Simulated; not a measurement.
Starting structure for one H2O on a flat layer of composition BP (32 atoms a cell), a constructed model, named by its composition alone, at the in-plane lattice given, started with O 2.9 Å from B and with the layer's atoms shifted slightly off their flat sites, so the energy gained on relaxing is not the water's alone.

```
CELL_PARAMETERS angstrom
     12.85200     0.00000     0.00000
     -6.42600    11.13016     0.00000
      0.00000     0.00000    20.50000
ATOMIC_POSITIONS crystal
  B  0.00330 0.00267 0.39165
  P  0.08570 0.16783 0.39028
  B  0.99811 0.24802 0.38886
  P  0.07984 0.41433 0.38939
  B  0.99983 0.50059 0.39112
  P  0.08672 0.66935 0.39162
  B  0.00218 0.75100 0.39018
  P  0.08123 0.91457 0.38883
  B  0.24658 0.99776 0.38947
  P  0.33341 0.16744 0.39120
  B  0.25347 0.25270 0.39158
  P  0.33531 0.41749 0.39008
  B  0.24771 0.49779 0.38881
  P  0.33000 0.66453 0.38956
  B  0.25032 0.75094 0.39127
  P  0.33686 0.91936 0.39154
  B  0.50177 0.00065 0.38998
  P  0.58085 0.16436 0.38879
  B  0.49676 0.24799 0.38965
  P  0.58390 0.41778 0.39134
  B  0.50357 0.50267 0.39149
  P  0.58488 0.66714 0.38988
  B  0.49735 0.74760 0.38878
  P  0.58021 0.91478 0.38974
  B  0.75081 0.00128 0.39141
  P  0.83693 0.16931 0.39144
  B  0.75132 0.25029 0.38979
  P  0.83052 0.41419 0.38878
  B  0.74701 0.49825 0.38983
  P  0.83438 0.66810 0.39146
  B  0.75361 0.75260 0.39138
  P  0.83442 0.91677 0.38969
  O  0.50000 0.50000 0.53171
  H  0.53429 0.56857 0.56080
  H  0.46571 0.43143 0.56080
```

Level of theory: PBE with D3(BJ) dispersion (plane waves to 420 eV, PAW).

Slab: 35 atoms; k 3x3x1, smearing 0.025 eV, dipole-corrected; all atoms relaxed; no symmetry held; no spin, no spin-orbit, no U.

### Question
Which atoms move most as this structure relaxes, and how much energy is gained?

### Answer
the energy falls by 0.38 eV. Largest moves (Å, atoms counted from 1):

| atom | Δx | Δy | Δz |
|---|---|---|---|
| H34 | -0.21 | -0.34 | -0.89 |
| O33 | -0.34 | 0.11 | 0.62 |
| H35 | 0.35 | 0.21 | 0.14 |
| B21 | -0.02 | -0.03 | -0.05 |
| P28 | 0.03 | 0.03 | 0.04 |
| P4 | 0.04 | 0.03 | 0.03 |
| P18 | 0.02 | 0.03 | 0.04 |
| B9 | 0.04 | 0.03 | 0.03 |
| P8 | 0.02 | 0.03 | 0.04 |
| B23 | 0.02 | 0.03 | 0.04 |
| P14 | 0.04 | 0.03 | 0.02 |
| P24 | 0.04 | 0.02 | 0.02 |
| B3 | 0.02 | 0.02 | 0.04 |
| B11 | -0.02 | -0.03 | -0.03 |

Path of the relaxation:

```
step  E − E_final (eV)
----  ----------------
1                0.384
5                0.043
10               0.041
17               0.037
21               0.032
26               0.021
31               0.011
36               0.000
```
